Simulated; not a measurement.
Results of r²SCAN0 (plane waves, PAW) for BeCl2 (Ibam, No. 72).

Input:

Input:
```yaml
crystal:
  lattice:
    - [-2.8342968433, 5.268800541, 2.5985485072]
    - [2.8342968433, -5.268800541, 2.5985485072]
    - [2.8342968433, 5.268800541, -2.5985485072]
  atoms:
    - { symbol: Be, position: [0.25, 0.25, 0.0] }
    - { symbol: Be, position: [0.75, 0.75, 0.0] }
    - { symbol: Cl, position: [0.6040688674, 0.3068670156, 0.910935883] }
    - { symbol: Cl, position: [0.3959311326, 0.6931329844, 0.089064117] }
    - { symbol: Cl, position: [0.8959311326, 0.8068670156, 0.7027981483] }
    - { symbol: Cl, position: [0.1040688674, 0.1931329844, 0.2972018517] }
basis:
  ecutwfc: 520
  ecutrho_ratio: 4
  xc_grid: 3
kpoints:
  mp_grid: { grid: [6, 6, 6] }
  band_path: { path: [[0, 0, 0], [0.260417, -0.260417, -0.270833]], npoints: 1 }
hamiltonian:
  xc: r2scan0
  dispersion: none
  pseudopotentials: { paw: { folder: ./paw }, kind: paw }
scf:
  occupations: { method: fermi_dirac, width: 0.01 }
  convergence: { dr2_threshold: 0.0000000006 }
output:
  forces: true
  stress: true
  eigenvalues: true
  write_bands: true
```

Excerpt of the program's output:

```
WARN output.stress: scf.exx.energy_threshold = 1e-6 eV is looser than the 6e-8 eV advised for a stress under a hybrid functional (1e-8 eV for each atom of the …
Crystal: 6 atoms, lattice volume = 155.220 Å³
Basis set: ecut = 520 eV, 4189 PW (Γ), exchange–correlation on 150×150×150 points (27 copies of the dense FFT grid, shifted against one another)
Bands: 22, of which v1, the nominal top of the filled ones, is band 16 counted from 1 (15 counted from 0)
Symmetry: 8 space group operations
Space group: Ibam (ITA 72), of the structure as read, at distance tolerance 5.4e-5 Å
k-points: 46 of 216
Initial density: superposition of atomic densities (chi_scale 0.1, normalization cell, long waves kept (reshape's long-wave potential 0.06 eV rms))
Functional: x = r2scan, c = r2scan; τ floored in thin density (d = 2e-4 eV/Å³), warm-up for x = 0.75 r2scan + 0.25 exact, c = r2scan; τ floored in thin density (d = 2e-4 eV/Å³)
SCF iter   1: F=—  HF=-4530.777559 eV  |F-HF|=—  |Δ(HF+E_count)|=         —  Δρ=2.78e-2  dr2=2.06e0  dr2_τ=1.51e-1
SCF iter   2: F=—  HF=-4530.543601 eV  |F-HF|=—  |Δ(HF+E_count)|=   2.34e-1  Δρ=1.11e-2  dr2=1.96e-1  dr2_τ=1.81e-2
  ...
Crystal: 6 atoms, lattice volume = 155.220 Å³
Initial density: handed on by an earlier stage of this run
Functional: x = 0.75 r2scan + 0.25 exact, c = r2scan; τ floored in thin density (d = 2e-4 eV/Å³)
Crystal: 6 atoms, lattice volume = 155.220 Å³
SCF iter   4: F=—  HF=-4529.994214 eV  |F-HF|=—  |Δ(HF+E_count)|=   2.31e-8  Δρ=4.60e-7  dr2=1.01e-9  dr2_τ=1.87e-11
SCF iter   5: F=-4529.994214 eV  HF=-4529.994214 eV  |F-HF|=9.09e-13  |Δ(HF+E_count)|=  2.85e-10  Δρ=1.40e-7  dr2=7.49e-11  dr2_τ=3.43e-12
SCF 3 converged in 5 iterations: F = -4529.994214 eV  dr2 = 7.49e-11
Free energy (F): -4529.994214 eV
Internal energy: -4529.994214 eV  (E = F + TS)
E sigma→0 (E₀):  -4529.994214 eV
Fermi energy:    2.014268 eV
--- Forces (eV/Å), atoms counted from 1 ---
  atom   1  Be     0.00000000     0.00000000     0.00000000
  atom   2  Be     0.00000000     0.00000000     0.00000000
  atom   3  Cl     0.00890193    -0.00854564     0.00000000
  atom   4  Cl    -0.00890193     0.00854564     0.00000000
  atom   5  Cl     0.00890193     0.00854564     0.00000000
  atom   6  Cl    -0.00890193    -0.00854564     0.00000000
--- Stress (GPa, compression-positive) ---
       -0.279846       0.000000       0.000000
        0.000000      -0.279546       0.000000
        0.000000       0.000000       0.091502
  P = ⅓ Tr σ = -0.1560 GPa (-1.560 kbar)
```

The PAW data were made under PBE.

Note: the cell is over a tenth larger than the published one: the level's own overestimate first of all, though another phase or state, or a fault of the published cell, is possible. Note: the cell has widely spaced layers and the level no dispersion term, so their spacing and the moduli can rest on weak binding.

Cost on a shared machine: roughly 16 core-minutes.
